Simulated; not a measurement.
The parent structure is WSi2 (space group I4/mmm, No. 139; a = 3.229 Å, c = 7.868 Å).

All numbers come from Kohn–Sham DFT with the PBE functional, run with PAW and 420 eV plane waves, spin-orbit coupling left out, earlier PAW set.

Base values:

The lattice parameter a comes out as 3.229 Å and the c/a ratio comes out as 2.436.

It is then changed as follows: Ta takes the place of W on all its sites, then cell and atoms are relaxed.

### Question
Predict the new lattice parameter a and c/a ratio.

### Answer
The lattice parameter a increases by 0.0542 Å to 3.284 Å; the c/a ratio grows by 0.066 (2.436 → 2.502).

No phonon test of stability was made. As relaxed here, TaSi2 is a hypothetical phase, not in the database extracts checked. All final runs are without spin polarisation. An odd electron count without spin: TaSi2.
